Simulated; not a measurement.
Take CdTe in the zinc blende structure (space group F-43m, No. 216; a = 6.6186 Å) as the base. Axes: x, y, z lie along the cube axes.

It is then changed as follows: a pure shear with ε_xy = ε_yx = -0.0240, atoms relaxed at fixed cell.

Level of theory: PBE, no spin-orbit coupling, earlier PAW set.

Give the band edges at the high-symmetry points of the new zone, measured from its valence-band maximum.


```
point  valence edge (eV)  conduction edge (eV)
-----  -----------------  --------------------
Γ                   0.00                  0.46
X                  -1.58                  2.29
F₂                 -1.62                  2.55
Σ₀                 -1.62                  2.55
Y₀                 -1.33                  3.07
U₀                 -1.33                  3.07
R                  -0.80                  1.49
W                  -2.05                  3.90
S                  -0.66                  1.79
T                  -1.77                  2.56
```

The gap is 0.46 eV, direct at Γ.

With Te present, leaving out spin-orbit coupling can change the band edges. The cells carry an imposed strain or load. Whether these cells are dynamically stable was not tested. Labels are those of the standard path for the cell's own space group.
